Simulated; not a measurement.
Tetragonal MgC₂ (magnesium acetylide, with C₂ dumbbells), treated with PBE-D4 (plane waves, PAW). The run warned that an interatomic distance lies near a switch of the D4 dispersion term, which can move the relaxed cell.

Run with plane-wave cutoff 500 eV, 10×10×8 k mesh (along the axes of the cell as run), gaussian smearing 0.02 eV, scalar-relativistic PAW data made under PBE.

Cell (relaxed at this level):

```cif
data_C4Mg2
_chemical_formula_sum 'Mg2 C4'
_space_group_name_H-M_alt 'P42/mnm'
_space_group_IT_number 136
_space_group_name_Hall '-P 4n 2n'
_cell_length_a 3.92533
_cell_length_b 3.92533
_cell_length_c 5.00287
_cell_angle_alpha 90.000
_cell_angle_beta 90.000
_cell_angle_gamma 90.000
loop_
_atom_site_label
_atom_site_type_symbol
_atom_site_symmetry_multiplicity
_atom_site_Wyckoff_symbol
_atom_site_fract_x
_atom_site_fract_y
_atom_site_fract_z
_atom_site_occupancy
Mg1 Mg 2 b 0.00000 0.00000 0.50000 1
C1 C 4 f 0.11286 0.11286 0.00000 1
```

Q: Give the computed band gap.

A: 
* **band gap**: 2.57 eV (on the SCF k mesh)

Note: the relaxation could not lower the start's symmetry, so the cell can be a saddle point above a distorted one.

Computed values are for the static lattice.

Computing time: roughly 2.1 core-minutes.
